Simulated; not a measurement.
# A computed series for LaFeAsO: pressure series

Consider LaFeAsO (space group P4/nmm, No. 129; a = 3.9661 Å, c = 8.4777 Å; non-magnetic).

Cell and atoms are relaxed at each pressure.

Computed with PBEsol (plane waves to 420 eV, PAW, spin-orbit coupling left out).

Notes on the quantities. enthalpy: H = E + PV relative to the base's energy.

```json
[
 {"variant": "base", "shortest interatomic distance": "2.307 Å", "density": "7.11 g/cm³", "enthalpy": "–", "c/a ratio": "2.138"},
 {"variant": "pressure −2 GPa", "shortest interatomic distance": "2.315 Å", "density": "6.97 g/cm³", "enthalpy": "-0.21 eV/atom", "c/a ratio": "2.153"},
 {"variant": "pressure −1 GPa", "shortest interatomic distance": "2.311 Å", "density": "7.04 g/cm³", "enthalpy": "-0.10 eV/atom", "c/a ratio": "2.145"},
 {"variant": "pressure 0.3 GPa", "shortest interatomic distance": "2.306 Å", "density": "7.14 g/cm³", "enthalpy": "+0.03 eV/atom", "c/a ratio": "2.135"},
 {"variant": "pressure 0.7 GPa", "shortest interatomic distance": "2.304 Å", "density": "7.16 g/cm³", "enthalpy": "+0.07 eV/atom", "c/a ratio": "2.131"},
 {"variant": "pressure 1.5 GPa", "shortest interatomic distance": "2.301 Å", "density": "7.22 g/cm³", "enthalpy": "+0.15 eV/atom", "c/a ratio": "2.126"},
 {"variant": "pressure 3 GPa", "shortest interatomic distance": "2.296 Å", "density": "7.32 g/cm³", "enthalpy": "+0.31 eV/atom", "c/a ratio": "2.116"},
 {"variant": "pressure 5 GPa", "shortest interatomic distance": "2.290 Å", "density": "7.44 g/cm³", "enthalpy": "+0.51 eV/atom", "c/a ratio": "2.101"},
 {"variant": "pressure 7.5 GPa", "shortest interatomic distance": "2.282 Å", "density": "7.59 g/cm³", "enthalpy": "+0.75 eV/atom", "c/a ratio": "2.084"},
 {"variant": "pressure 10 GPa", "shortest interatomic distance": "2.275 Å", "density": "7.73 g/cm³", "enthalpy": "+1.00 eV/atom", "c/a ratio": "2.067"}
]
```

Load acts through the strain it causes; cell and atoms are relaxed under it. No phonon test of stability was made. Competing high-pressure phases were not computed. Starting moments died away, wholly or in part, for the base; another magnetic solution may exist. No Hubbard U is applied and the magnetic state is the run's own (LaFeAsO not spin-polarised; LaFeAsO non-magnetic); small cells can't hold the antiferromagnetic order that many such compounds have, so gaps and moments can be off. The final runs are not spin-polarised.

The program is an electronic-structure code.
